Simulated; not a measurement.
Consider this model of amorphous Si$_{24}$O$_{12}$C$_{12}$N$_{20}$H$_{8}$. The frame is taken from the quench, at a set temperature of 300 K (mean kinetic temperature of the stretch 401 K), run with the CHGNet potential and a short-range wall. O and N atoms were pushed apart under 1.9 Å during the dynamics, to hinder bonds among them. The volume is set by the preparation, not predicted. It is a model cell: composition and starting density were chosen by hand, and all elements were melted together. Levels lie close to the Fermi energy in this frame, and no moments were tried. The stretch lasted under a few ps.

```xyz
76
Lattice="9.7868 0.0000 0.0000 0.0000 9.7868 0.0000 0.0000 0.0000 9.7868" Properties=species:S:1:pos:R:3 pbc="T T T"
Si     9.6246     5.5142     0.3076
Si     2.0228     9.3034     0.8004
Si     6.1168     2.8884     7.7748
Si     5.6263     7.2146     7.8699
Si     4.2983     1.5076     5.6473
Si     8.2661     8.4608     5.0185
Si     0.7902     3.1638     4.7969
Si     4.2710     7.6553     0.4137
Si     3.3817     9.5734     8.9278
Si     2.4032     1.5977     7.7055
Si     6.4442     4.9754     5.7101
Si     1.7049     0.9247     2.9663
Si     3.6305     5.4877     5.4474
Si     7.5189     0.1659     2.3454
Si     4.5631     0.8327     2.6667
Si     5.0041     4.7614     0.4131
Si     1.7573     7.9322     3.6188
Si     2.3004     4.2074     6.9507
Si     7.1509     7.2219     0.7006
Si     4.0163     3.6249     3.7148
Si     6.6559     2.1332     0.3277
Si     9.2574     1.0435     6.8055
Si     5.8895     9.1178     4.5753
Si     8.2324     8.9166     8.5399
O      7.1742     8.5061     1.7625
O      8.6945     6.7232     0.7133
O      1.9811     9.5285     4.1949
O      5.1108     0.1021     5.8121
O      1.2391     2.3253     3.4545
O      0.1996     7.6455     3.3133
O      9.2118     9.3666     6.0606
O      1.1472     5.3759     1.3647
O      4.8313     9.1537     3.4066
O      2.6875     1.3171     6.0973
O      4.9180     2.5799     6.7251
O      7.0144     3.9415     6.8370
C      9.3531     2.0311     0.9952
C      9.2231     7.1181     4.3894
C      9.2423     0.8834     1.7929
C      2.5279     3.9896     5.1003
C      5.9094     5.9705     1.4640
C      6.6184     1.2308     8.4042
C      3.5003     5.5517     1.7677
C      1.3256     5.6586     7.5602
C      2.1677     6.2531     1.4975
C      8.3739     3.0086     0.6493
C      6.2450     6.7533     6.1179
C      9.2902     5.7767     4.5987
N      6.9812     7.7232     8.8785
N      2.0379     7.5315     1.8686
N      6.1253     1.2971     1.8683
N      0.6536     5.7666     8.5793
N      7.3713     9.6625     4.0253
N      5.1110     4.7447     4.5752
N      6.6560     7.8444     5.3542
N      3.8673     4.2018     2.0168
N      9.6941     4.6602     4.7030
N      4.5347     6.5773     1.8261
N      9.4504     2.2415     5.6348
N      4.4035     2.0284     3.8975
N      8.6173     4.1839     0.3262
N      0.5695     0.1067     1.9321
N      7.9549     0.7355     7.9240
N      2.7247     3.1754     8.1823
N      3.0083     0.6683     1.9299
N      4.5470     6.0450     8.8718
N      5.7544     3.4792     9.3682
N      0.7189     1.0427     7.9709
H      0.3612     1.5529     8.8305
H      5.8314     0.3937     8.4225
H      2.5736     6.9851     4.4245
H      8.5123     2.5293     5.2605
H      4.6227     8.3513     7.8210
H      3.7127     5.9353     8.2918
H      6.2578     5.2664     2.2589
H      0.7167     2.4045     0.9617
```

The numbers are results of PBE, scalar-relativistic without spin-orbit coupling (plane waves to 420 eV, PAW), not measurements. Sampling: the zone centre alone; Fermi-Dirac width 0.02 eV; no spin polarisation. One k-point is coarse where levels lie close to the Fermi energy, as here: forces can move by some tenths of an eV/Å on a denser mesh.

Q: What static pressure (without the ions' kinetic part) does the frame have on this sampling and cutoff?

A: 23.8 kbar

Q: List the forces that the calculation returns.

A: 
| atom | Fx | Fy | Fz |
|---|---|---|---|
| Si1 | 1.08 | -1.12 | 0.31 |
| Si2 | -1.42 | -0.15 | 3.75 |
| Si3 | -1.24 | 0.07 | -0.51 |
| Si4 | 0.99 | -1.01 | -0.85 |
| Si5 | -0.90 | 0.32 | -0.68 |
| Si6 | -1.00 | 1.34 | 0.52 |
| Si7 | 2.38 | 2.38 | -0.17 |
| Si8 | -0.79 | 0.03 | -0.54 |
| Si9 | 0.37 | -1.25 | -1.12 |
| Si10 | -1.42 | -0.19 | 0.80 |
| Si11 | -0.97 | 2.20 | -2.01 |
| Si12 | 0.62 | -3.72 | 0.59 |
| Si13 | 1.33 | 0.69 | 0.18 |
| Si14 | -0.57 | 1.67 | 0.18 |
| Si15 | 0.52 | -0.10 | -1.55 |
| Si16 | -0.32 | -0.23 | -0.66 |
| Si17 | 1.09 | 2.13 | -1.02 |
| Si18 | 1.16 | -0.03 | -0.04 |
| Si19 | -0.12 | 0.30 | 2.27 |
| Si20 | -0.16 | 2.51 | 0.62 |
| Si21 | -0.49 | -0.25 | 1.68 |
| Si22 | 0.29 | -1.20 | 0.91 |
| Si23 | -0.05 | -0.30 | 2.00 |
| Si24 | 2.33 | -0.56 | 0.55 |
| O25 | -0.04 | -1.71 | -1.52 |
| O26 | 0.20 | 0.43 | 0.66 |
| O27 | -0.60 | -1.01 | -1.26 |
| O28 | -0.18 | 0.82 | -0.01 |
| O29 | -0.92 | 1.73 | 0.46 |
| O30 | -1.41 | -1.12 | 0.99 |
| O31 | -0.17 | -1.29 | -0.90 |
| O32 | -1.02 | 0.18 | -0.42 |
| O33 | -1.13 | 0.06 | -1.61 |
| O34 | 1.31 | -0.15 | -0.21 |
| O35 | -0.54 | -0.36 | -1.17 |
| O36 | 0.04 | -0.66 | 1.07 |
| C37 | 2.93 | 0.62 | 1.77 |
| C38 | -0.14 | -1.27 | 0.00 |
| C39 | -1.83 | 0.30 | -2.64 |
| C40 | -0.94 | -0.44 | -1.05 |
| C41 | -0.09 | -0.52 | -0.01 |
| C42 | 1.60 | -0.27 | 0.53 |
| C43 | -2.21 | 2.20 | -0.30 |
| C44 | -1.36 | -0.61 | 1.56 |
| C45 | 3.25 | -3.50 | 1.16 |
| C46 | -0.64 | -3.71 | 0.40 |
| C47 | -0.73 | -1.23 | 2.16 |
| C48 | 0.02 | 1.80 | -0.25 |
| N49 | -1.45 | 0.57 | -1.12 |
| N50 | 1.20 | 3.48 | -1.46 |
| N51 | 0.61 | -0.43 | -1.20 |
| N52 | 0.40 | 0.53 | -1.44 |
| N53 | 2.37 | 1.21 | -0.12 |
| N54 | -0.54 | -0.50 | 0.56 |
| N55 | 0.20 | -1.22 | 0.73 |
| N56 | 0.13 | 0.70 | -0.91 |
| N57 | -0.19 | -1.54 | -0.65 |
| N58 | 1.09 | -0.16 | 0.51 |
| N59 | -1.87 | 0.42 | -0.08 |
| N60 | 0.04 | -1.88 | 2.10 |
| N61 | 0.06 | 2.60 | -0.97 |
| N62 | 0.86 | 0.08 | -0.19 |
| N63 | -2.47 | -0.01 | 0.03 |
| N64 | -0.70 | -0.23 | 0.40 |
| N65 | 1.01 | 0.19 | -0.66 |
| N66 | 1.01 | 0.98 | 0.53 |
| N67 | -0.49 | -0.53 | 0.19 |
| N68 | 1.43 | 1.55 | 0.57 |
| H69 | 0.42 | -0.79 | -0.91 |
| H70 | 0.66 | 1.23 | -0.32 |
| H71 | -0.04 | -0.09 | 0.31 |
| H72 | 0.72 | -0.18 | 0.24 |
| H73 | -0.17 | 0.14 | -0.30 |
| H74 | -0.48 | -0.37 | -0.17 |
| H75 | 0.32 | 1.06 | 0.19 |
| H76 | -2.26 | -0.62 | -0.47 |
(forces in eV/Å)
